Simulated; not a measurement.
Rock-salt LuN was calculated with r²SCAN+rVV10 (plane waves, PAW).

Run with plane-wave cutoff 560 eV, 20×20×20 k mesh, Fermi–Dirac smearing 0.05 eV, scalar-relativistic PAW data made under PBE.

Cell (relaxed at this level):

```cif
data_Lu4N4
_chemical_formula_sum 'Lu4 N4'
_space_group_name_H-M_alt 'Fm-3m'
_space_group_IT_number 225
_space_group_name_Hall '-F 4 2 3'
_cell_length_a 4.72235
_cell_length_b 4.72235
_cell_length_c 4.72235
_cell_angle_alpha 90.000
_cell_angle_beta 90.000
_cell_angle_gamma 90.000
loop_
_atom_site_label
_atom_site_type_symbol
_atom_site_symmetry_multiplicity
_atom_site_Wyckoff_symbol
_atom_site_fract_x
_atom_site_fract_y
_atom_site_fract_z
_atom_site_occupancy
Lu1 Lu 4 a 0.00000 0.00000 0.00000 1
N1 N 4 b 0.50000 0.50000 0.50000 1
```
(The calculation used a cell of 2 atoms; values per cell refer to that cell.)

Task: Predict the band gap and direct gap at Γ.

Result: 
band gap: 0.13 eV (under three smearing widths, so not firm)
direct gap at Γ: 3.53 eV

Spin–orbit coupling is not included; it can close the smallest gap of 0.13 eV.

The computed numbers hold no vibrational or temperature effects.

Cost on a shared machine: roughly 2.2 core-minutes.

The program is a code for electronic structure.
